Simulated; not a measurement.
Cubic perovskite RbCaF3 (cubic form, which distorts at low temperature), treated with PBEsol-D3(BJ) (PAW).

Numerical settings: plane-wave cutoff 520 eV, 8×8×8 k mesh, Fermi–Dirac smearing 0.01 eV, scalar-relativistic PAW data made under PBE.

Results at a series of volumes:

| V (Å³/atom) | E − E_lowest (meV/atom) |
|---|---|
| 15.981 | 12.16 |
| 16.321 | 5.19 |
| 16.661 | 1.25 |
| 17.002 | 0.00 |
| 17.342 | 1.16 |
| 17.682 | 4.46 |
| 18.022 | 9.67 |

What bulk modulus B0 and pressure derivative B′ does a third-order Birch–Murnaghan fit give?

V0 = 17.001 Å³/atom, B0 = 56.6 GPa, B′ = 4.7 (fit to the energies at full precision).

Note: the relaxation could not lower the start's symmetry, so the cell can be a saddle point above a distorted one.

The computed numbers hold no vibrational or temperature effects.

The program is a first-principles code.
